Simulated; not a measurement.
Consider Ga₂O₃ in the corundum structure (space group R-3c, No. 167; a = 5.0003 Å, c = 13.4488 Å (hexagonal axes)). Axes: x lies along a and z along c of the hexagonal cell.

The values are results of PBEsol, no spin-orbit coupling, not measurements.

Base values:

```
Quantity              Result
-------------------  -------
Smallest direct gap  2.95 eV
Band gap             2.70 eV
```

Perturbation: tensor shear ε_xz = +0.40 % (engineering shear γ = 0.0080), atoms relaxed at fixed cell.

Question: What does the calculation give for the stress, smallest direct gap, energy relative to the base and band gap after the change?

Answer: The stress (xx, yy, zz, yz, xz, xy; compression positive) amounts to (0.02, 0.01, 0.02, 0.00, -0.65, -0.13) GPa; the smallest direct gap remains 2.95 eV; the energy hardly moves; the band gap increases by 0.02 eV (2.70 eV → 2.72 eV).

The cells carry an imposed strain or load. No phonon test of stability was made.
